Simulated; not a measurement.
Start from Bi$_{2}$Se$_{3}$ in the Bi2Te3 type structure (space group R-3m, No. 166; a = 4.145 Å, c = 29.266 Å (hexagonal axes)). Axes: x lies along a and z along c of the hexagonal cell.

All numbers come from r2SCAN+rVV10, PAW, 500 eV (no spin-orbit coupling).

Base values:

| Item | Result |
|---|---|
| Electron mass | 0.45 mₑ along c, 0.11 mₑ across (at Γ) |

It is then changed as follows: uniaxial strain ε_yy = +0.66 %, all other strain components held at zero, atoms relaxed at fixed cell.

Question: Estimate the effect on the largest internal atomic displacement and electron mass.

Answer: The largest internal atomic displacement comes out as 0.012 Å; the electron mass becomes 0.11 mₑ along x, 0.11 mₑ along y, 0.48 mₑ along z (at Γ) (base: 0.45 mₑ along c, 0.11 mₑ across (at Γ)).

Spin-orbit coupling, missing from these runs, inverts the band edges of real Bi$_{2}$Se$_{3}$ at Γ, so the masses here are those of the uninverted scalar-relativistic bands and not those of the real material. The levels and masses belong to the bands next to the band gap. Effective masses come from finite differences of ±0.01 Å⁻¹. No phonon test of stability was made.
